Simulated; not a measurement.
A periodic model of amorphous Si36C20H14: The frame is taken from the quench, at a set temperature of 300 K (mean kinetic temperature of the stretch 393 K), run with the CHGNet potential and a short-range wall. The volume is set by the preparation, not predicted. It is a model cell: composition and starting density were chosen by hand, and all elements were melted together. Levels lie close to the Fermi energy in this frame, and no moments were tried. The stretch lasted under a few ps.

```
CELL_PARAMETERS angstrom
      9.84806     0.00000     0.00000
      0.00000     9.84806     0.00000
      0.00000     0.00000     9.84806
ATOMIC_POSITIONS crystal
  Si 0.41940 0.28469 0.30043
  Si 0.08604 0.55788 0.12051
  Si 0.01409 0.63914 0.49535
  Si 0.19674 0.35234 0.18648
  Si 0.59867 0.50692 0.21061
  Si 0.04145 0.05477 0.65393
  Si 0.54603 0.09265 0.36430
  Si 0.86564 0.73304 0.83212
  Si 0.25176 0.13974 0.81148
  Si 0.86588 0.49523 0.20114
  Si 0.48565 0.33627 0.62237
  Si 0.88621 0.27974 0.12551
  Si 0.61005 0.96597 0.95314
  Si 0.00723 0.08546 0.88474
  Si 0.73772 0.52292 0.83919
  Si 0.40146 0.57385 0.80009
  Si 0.81730 0.12890 0.56537
  Si 0.02534 0.83043 0.06329
  Si 0.05899 0.38467 0.81745
  Si 0.50848 0.06250 0.60655
  Si 0.27793 0.13347 0.04226
  Si 0.73305 0.42206 0.62148
  Si 0.68277 0.17084 0.15375
  Si 0.41777 0.88620 0.79102
  Si 0.93792 0.83783 0.63685
  Si 0.95994 0.70788 0.27630
  Si 0.15256 0.17444 0.44798
  Si 0.18976 0.96628 0.16352
  Si 0.55751 0.55363 0.98493
  Si 0.72756 0.70654 0.26011
  Si 0.76465 0.28301 0.89153
  Si 0.16573 0.90692 0.42513
  Si 0.30044 0.49970 0.39327
  Si 0.58716 0.90482 0.20018
  Si 0.93313 0.14019 0.31585
  Si 0.97257 0.40756 0.60331
  C  0.05163 0.70561 0.89360
  C  0.63147 0.16038 0.98025
  C  0.43767 0.71573 0.67939
  C  0.79267 0.89097 0.91971
  C  0.23777 0.32909 0.37266
  C  0.33372 0.03408 0.66594
  C  0.49544 0.46357 0.37383
  C  0.35440 0.29264 0.11251
  C  0.10246 0.05082 0.30919
  C  0.78548 0.93225 0.57000
  C  0.57901 0.43815 0.49275
  C  0.90770 0.95126 0.97542
  C  0.21979 0.04124 0.56318
  C  0.98166 0.21224 0.53128
  C  0.23303 0.32995 0.79436
  C  0.35291 0.39955 0.74126
  C  0.58409 0.19851 0.70003
  C  0.95561 0.25425 0.93551
  C  0.09102 0.56220 0.92483
  C  0.72942 0.23445 0.70279
  H  0.68998 0.90171 0.62599
  H  0.44524 0.83118 0.18741
  H  0.76418 0.91533 0.46278
  H  0.52507 0.19320 0.96253
  H  0.53784 0.70255 0.63525
  H  0.64622 0.36427 0.19349
  H  0.19804 0.56236 0.90039
  H  0.36753 0.69251 0.60360
  H  0.13952 0.76380 0.84935
  H  0.28928 0.85955 0.86827
  H  0.40090 0.36423 0.04406
  H  0.72046 0.70214 0.41300
  H  0.16697 0.65079 0.49750
  H  0.29925 0.85594 0.36513
```

Calculation: PBE, scalar-relativistic without spin-orbit coupling (plane waves to 420 eV, PAW). Sampling: one k-point at (1/4, 1/4, 1/4); Fermi-Dirac width 0.05 eV; no spin polarisation. One k-point is coarse where levels lie close to the Fermi energy, as here: forces can move by some tenths of an eV/Å on a denser mesh.

**Question.** What static pressure (without the ions' kinetic part) does the frame have on this sampling and cutoff?

**Answer.** 0.77 GPa

**Question.** Give the forces on the atoms.

**Answer.** 
| atom | Fx | Fy | Fz |
|---|---|---|---|
| Si1 | -0.20 | -0.14 | -0.08 |
| Si2 | 0.52 | -1.02 | -0.65 |
| Si3 | -0.16 | 0.51 | 1.01 |
| Si4 | -2.04 | 0.97 | 0.45 |
| Si5 | 0.01 | 1.39 | 0.59 |
| Si6 | 0.90 | -0.29 | 0.48 |
| Si7 | 0.97 | -0.20 | -0.73 |
| Si8 | 0.17 | 0.07 | 0.76 |
| Si9 | 0.43 | 0.24 | -0.22 |
| Si10 | -0.68 | -0.05 | 0.44 |
| Si11 | -0.88 | -0.30 | 1.12 |
| Si12 | 2.06 | -0.53 | -0.08 |
| Si13 | 1.26 | -0.30 | -0.35 |
| Si14 | 0.01 | -0.22 | 0.68 |
| Si15 | -0.12 | 0.27 | 0.23 |
| Si16 | 0.53 | -0.79 | 0.84 |
| Si17 | -1.55 | -0.12 | 0.09 |
| Si18 | 0.26 | -0.54 | -0.70 |
| Si19 | -0.76 | 1.58 | 2.98 |
| Si20 | -0.06 | 0.29 | -0.25 |
| Si21 | 0.69 | 0.22 | -0.58 |
| Si22 | -0.19 | 0.24 | -1.18 |
| Si23 | -0.03 | 0.12 | 2.05 |
| Si24 | -0.43 | -0.54 | -1.41 |
| Si25 | 0.12 | -0.49 | -1.33 |
| Si26 | 1.50 | 0.69 | -0.52 |
| Si27 | 0.86 | 1.18 | -0.83 |
| Si28 | -0.15 | 0.56 | 0.23 |
| Si29 | -0.91 | 0.94 | -0.91 |
| Si30 | -1.41 | 0.41 | -0.23 |
| Si31 | 0.00 | -0.83 | -1.06 |
| Si32 | -0.58 | -0.26 | 0.89 |
| Si33 | 0.11 | 1.70 | 0.59 |
| Si34 | -0.98 | -0.44 | -0.34 |
| Si35 | -0.21 | -0.35 | 0.09 |
| Si36 | -0.54 | -0.09 | -1.60 |
| C37 | -0.96 | 1.27 | 1.36 |
| C38 | -0.64 | -0.02 | -1.80 |
| C39 | 1.34 | 0.79 | 2.59 |
| C40 | -1.10 | -0.83 | -0.22 |
| C41 | -0.13 | -2.28 | 0.05 |
| C42 | -0.16 | 0.51 | 1.03 |
| C43 | 1.11 | -0.70 | -1.03 |
| C44 | 0.65 | -0.24 | 1.14 |
| C45 | -0.26 | -0.38 | 0.68 |
| C46 | -0.75 | 0.64 | -0.30 |
| C47 | 0.03 | -0.81 | 1.44 |
| C48 | 0.45 | 0.70 | -0.14 |
| C49 | -0.28 | -1.09 | 0.75 |
| C50 | 1.16 | 0.36 | -0.45 |
| C51 | 2.53 | -1.13 | -0.80 |
| C52 | -2.21 | 0.22 | 0.06 |
| C53 | 0.04 | 0.10 | -0.09 |
| C54 | -0.83 | 1.45 | -0.19 |
| C55 | -0.62 | -1.08 | 0.19 |
| C56 | -0.49 | 0.00 | -1.64 |
| H57 | 0.58 | 0.39 | -0.21 |
| H58 | 0.75 | 0.21 | 0.15 |
| H59 | -0.04 | -0.29 | -0.35 |
| H60 | 0.44 | 0.21 | -0.16 |
| H61 | 0.50 | 0.11 | -0.10 |
| H62 | 0.39 | -1.44 | -0.24 |
| H63 | 1.59 | -0.25 | -0.02 |
| H64 | -1.70 | 0.27 | -1.71 |
| H65 | -0.97 | -0.26 | -0.14 |
| H66 | 0.12 | -0.20 | 0.46 |
| H67 | 0.57 | 0.13 | -0.80 |
| H68 | -0.02 | -0.22 | 0.21 |
| H69 | 0.35 | -0.02 | -0.04 |
| H70 | 0.03 | -0.02 | -0.15 |
(forces in eV/Å)
